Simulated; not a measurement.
Base system: Pd in the fcc (Cu type) structure (space group Fm-3m, No. 225; a = 3.943 Å). Axes: x, y, z lie along the cube axes.

The values are results of PBE (PAW, no spin-orbit coupling), not measurements.

Before the change:

The band gap is zero and the shortest interatomic distance is 2.788 Å. The pressure is 0.0 GPa.

One thing is altered: the cell is compressed by 2.50 % along x with no lateral relaxation; the atoms relax in the strained cell.

Problem. How does this affect the energy relative to the base, band gap, shortest interatomic distance and pressure?

Solution. The energy grows by 6.3 meV/atom; the band gap stays zero; the shortest interatomic distance drops by 0.035 Å (2.788 Å → 2.753 Å); the pressure (mean of the normal stresses, compression positive) goes from zero to 4.6 GPa.

Without a gap, meshes like the base's 20×20×20 leave anisotropic stresses uncertain by several tenths of a GPa, and small strain energies with them. Stability against distortions was not tested. All final runs are without spin polarisation.
